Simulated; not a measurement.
```yaml
crystal:
  lattice:
    - [0.00000, 5.04924, 5.04924]
    - [5.04690, -0.00268, 5.05192]
    - [5.04690, 5.05192, -0.00268]
  atoms:
    - { symbol: B, position: [0.01002, 0.01049, 0.98939] }
    - { symbol: B, position: [0.99422, 0.01724, 0.49431] }
    - { symbol: B, position: [0.00503, 0.48675, 0.00319] }
    - { symbol: B, position: [0.99010, 0.48939, 0.51049] }
    - { symbol: B, position: [0.49010, 0.01049, 0.98939] }
    - { symbol: B, position: [0.49422, 0.99431, 0.51724] }
    - { symbol: B, position: [0.50503, 0.50319, 0.98675] }
    - { symbol: B, position: [0.51002, 0.48939, 0.51049] }
    - { symbol: Sb, position: [0.37496, 0.37311, 0.37697] }
    - { symbol: As, position: [0.37656, 0.37344, 0.87344] }
    - { symbol: Sb, position: [0.37432, 0.87568, 0.37568] }
    - { symbol: As, position: [0.37479, 0.87729, 0.87313] }
    - { symbol: As, position: [0.87479, 0.37313, 0.37729] }
    - { symbol: As, position: [0.87656, 0.37344, 0.87344] }
    - { symbol: Sb, position: [0.87432, 0.87568, 0.37568] }
    - { symbol: Sb, position: [0.87496, 0.87697, 0.87311] }
```

Levels used, each named beside its values: PBE (plane waves to 420 eV, PAW); PBE with spin-orbit coupling (plane waves to 420 eV, PAW); HSE06 (plane waves to 420 eV, PAW). Geometries and values that name no level are of the first. Values not marked SOC have no spin–orbit coupling. Its k-point mesh 4×4×4, Fermi–Dirac width 0.01 eV. HSE06 ran on meshes of its own (3×3×3); its edges and gaps are taken over the mesh and over extra points off it, mostly where PBE has its edges.

Problem. Give the composition and order of this alloy cell, and its volume, bond lengths and gap.

Solution. A 16-atom cell of B(As,Sb) started in the zinc blende structure, site fractions As 0.500, Sb 0.500, short-range order -0.17 in the first shell of the mixed sites (0 is random, a negative value favours unlike neighbours), space group Ima2 at the end, an ordered arrangement that its symmetry holds.
- volume per atom: 16.10 Å³
- As–B bonds: 2.136 Å on average, from 2.076 to 2.183 (16)
- B–Sb bonds: 2.240 Å on average, from 2.212 to 2.276 (16)
- PBE gap over the mesh and listed points off it: 0.81 eV
- HSE06 gap (3×3×3 mesh): 1.37 eV
- PBE+SOC gap over the mesh and listed points off it: 0.75 eV
